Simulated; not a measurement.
A bare W wire along [110], 9 atoms a period, off equilibrium:

```xyz
9
Lattice="15.5000 0.0000 0.0000 0.0000 14.5000 0.0000 0.0000 0.0000 4.4831" Properties=species:S:1:pos:R:3 pbc="T T T"
W      5.5085     5.6650     0.0000
W      5.5085     7.2500     2.2415
W      5.5085     8.8350     0.0000
W      7.7500     5.6650     2.2415
W      7.7500     7.2500     0.0000
W      7.7500     8.8350     2.2415
W      9.9915     5.6650     4.4831
W      9.9915     7.2500     2.2415
W      9.9915     8.8350     4.4831
```

Calculation: PBE (plane waves to 420 eV, PAW). Mesh 1×1×14. No spin polarisation, so a magnetic state wasn't tested. Isolated but for its images some 11 Å away. An idealised model, cut from the bulk lattice. Values not marked SOC lack spin–orbit coupling. Fermi–Dirac width 0.05 eV.

**Question.** What forces act on the atoms (eV/Å, in the order given)?

**Answer.** 
```json
[
 {"atom": "W1", "Fx": "2.415", "Fy": "3.017", "Fz": "0.000"},
 {"atom": "W2", "Fx": "1.061", "Fy": "0.000", "Fz": "0.000"},
 {"atom": "W3", "Fx": "2.415", "Fy": "-3.017", "Fz": "0.000"},
 {"atom": "W4", "Fx": "0.000", "Fy": "2.019", "Fz": "0.000"},
 {"atom": "W5", "Fx": "0.000", "Fy": "0.000", "Fz": "0.000"},
 {"atom": "W6", "Fx": "0.000", "Fy": "-2.019", "Fz": "0.000"},
 {"atom": "W7", "Fx": "-2.415", "Fy": "3.017", "Fz": "0.000"},
 {"atom": "W8", "Fx": "-1.061", "Fy": "0.000", "Fz": "0.000"},
 {"atom": "W9", "Fx": "-2.415", "Fy": "-3.017", "Fz": "0.000"}
]
```
